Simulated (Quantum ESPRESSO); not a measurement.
Checking a run of Quantum ESPRESSO on a (110) slab of In (cut from a parent of space group no. 139; 6 atoms in the cell). The aim is a self-consistent single point with DFT, PBE, plane waves, GBRV 1.5 ultrasoft (PBE) pseudopotentials.

Input as run:

```fortran
&control
 calculation = 'scf'
 prefix = 'In'
 outdir = './tmp/'
 pseudo_dir = './'
 tprnfor = .true.
 tefield = .true.
 dipfield = .true.
/
&system
 ibrav = 0
 nat = 6
 ntyp = 1
 ecutwfc = 40
 ecutrho = 200
 occupations = 'smearing'
 smearing = 'methfessel-paxton'
 degauss = 0.0099958
 edir = 3
 emaxpos = 0.970
 eopreg = 0.05
 eamp = 0.0
/
&electrons
 conv_thr = 1.0d-10
 mixing_beta = 0.3
/
ATOMIC_SPECIES
In   114.8180  in_pbe_v1.4.uspp.F.UPF
CELL_PARAMETERS angstrom
   5.0939920000     0.0000000000     0.0000000000
   0.0000000000     4.7096150000     0.0000000000
   0.0000000000     0.0000000000    16.6096000000
ATOMIC_POSITIONS crystal
In    0.0000000000    0.7500000000    0.3612370000
In    0.5000000000    0.2500000000    0.3612370000
In    0.0000000000    0.2500000000    0.5000000000
In    0.5000000000    0.7500000000    0.5000000000
In    0.0000000000    0.7500000000    0.6387630000
In    0.5000000000    0.2500000000    0.6387630000
K_POINTS automatic
1 1 1  0 0 0
```

Output, abridged:

```
     Presently no symmetry can be used with electric field

     Found identity + ( -0.5000 -0.5000  0.0000) symmetry
     This is a supercell, fractional translations are disabled
     G-vector sticks info
     --------------------
   [... lines left out ...]
         2        In     tau(   2) = (   0.5000000   0.2311358   1.1778586  )
         3        In     tau(   3) = (   0.0000000   0.2311358   1.6303127  )
         4        In     tau(   4) = (   0.5000000   0.6934073   1.6303127  )
         5        In     tau(   5) = (   0.0000000   0.6934073   2.0827669  )
         6        In     tau(   6) = (   0.5000000   0.2311358   2.0827669  )

     number of k points=     1  Methfessel-Paxton smearing, width (Ry)=  0.0100
                       cart. coord. in units 2pi/alat
        k(    1) = (   0.0000000   0.0000000   0.0000000), wk =   2.0000000

     Dense  grid:   128435 G-vectors     FFT dimensions: (  45,  45, 144)

     Smooth grid:    91939 G-vectors     FFT dimensions: (  40,  36, 128)

     Initial potential from superposition of free atoms

     starting charge      69.0000, renormalised to      78.0000

     negative rho (up, down):  7.454E-04 0.000E+00

     Adding external electric field

     Computed dipole along edir(3) :
        Dipole               -0.0000 Ry au,         -0.0000 Debye
        Dipole field         -0.0000 Ry au,

        Potential amp.        0.0000 Ry
        Total length         29.8182 bohr
     Self-consistent Calculation

     iteration #  1     ecut=    40.00 Ry     beta= 0.30

     Adding external electric field

     Computed dipole along edir(3) :
        Dipole                0.3670 Ry au,          0.9329 Debye
        Dipole field          0.0017 Ry au,

        Potential amp.       -0.1023 Ry
        Total length         29.8182 bohr

     total energy              =    -793.80210377 Ry
     estimated scf accuracy    <      34.35392862 Ry

     iteration #  2     ecut=    40.00 Ry     beta= 0.30

     Adding external electric field

     Computed dipole along edir(3) :
   [... lines left out ...]

        Potential amp.       -0.0000 Ry
        Total length         29.8182 bohr

     total energy              =    -800.45985757 Ry
     estimated scf accuracy    <          9.8E-10 Ry

     iteration # 17     ecut=    40.00 Ry     beta= 0.30

     negative rho (up, down):  6.974E-05 0.000E+00

     Adding external electric field

     Computed dipole along edir(3) :
        Dipole               -0.0000 Ry au,         -0.0000 Debye
        Dipole field         -0.0000 Ry au,

        Potential amp.        0.0000 Ry
        Total length         29.8182 bohr
     End of self-consistent calculation

     the Fermi energy is     1.0168 ev

!    total energy              =    -800.45985757 Ry
     estimated scf accuracy    <          8.9E-11 Ry
     smearing contrib. (-TS)   =       0.00054424 Ry
     internal energy E=F+TS    =    -800.46040181 Ry

     electric field correction =       0.00000000 Ry

     convergence has been achieved in  17 iterations

     negative rho (up, down):  6.974E-05 0.000E+00

     Forces acting on atoms (cartesian axes, Ry/au):

     atom    1 type  1   force =     0.00000001   -0.00000296    0.00899212
     atom    2 type  1   force =     0.00000003    0.00000282    0.00899179
     atom    3 type  1   force =    -0.00000007    0.00000122    0.00000275
     atom    4 type  1   force =    -0.00000002   -0.00000083    0.00000265
     atom    5 type  1   force =     0.00000000   -0.00000298   -0.00899460
     atom    6 type  1   force =     0.00000004    0.00000273   -0.00899471

     Total force =     0.017987     Total SCF correction =     0.000043

   JOB DONE.
```

Problem. Can these results be used? Check the input.

Solution. The run is not sound. The fault is a single k-point for a small metallic cell. One k-point cannot sample the Fermi surface of a small cell. To fix it, use a converged k-point mesh. The run converged in 17 iterations without an error; against the sound input the free energy goes up by 717 meV/atom and the largest force goes from 0.090 to 0.231 eV/Å.

An input that runs soundly differs in these lines (not the only fix; some lines may just follow from the change or write a value another way):
```diff
-1 1 1  0 0 0
+4 4 1  0 0 0
```

With that input, the run converged in 16 iterations: free energy E − TS -10895.1149 eV; Fermi level (on the code's own zero) 1.63 eV; largest force (vector length) 0.090 eV/Å (DFT, PBE, plane waves, GBRV 1.5 ultrasoft (PBE) pseudopotentials).

On the sound input: the starting cell comes from a database of computed structures (which also holds hypothetical and non-ambient phases and stackings), without a prior relaxation at this level. The slab is cut from that crystal, and its faces are unrelaxed. Its lattice was rescaled in the plane by a random factor within 2.5 % of one. Without a gap this mesh is coarse (it stands for a supercell whose shortest in-plane vector is 19 Å).
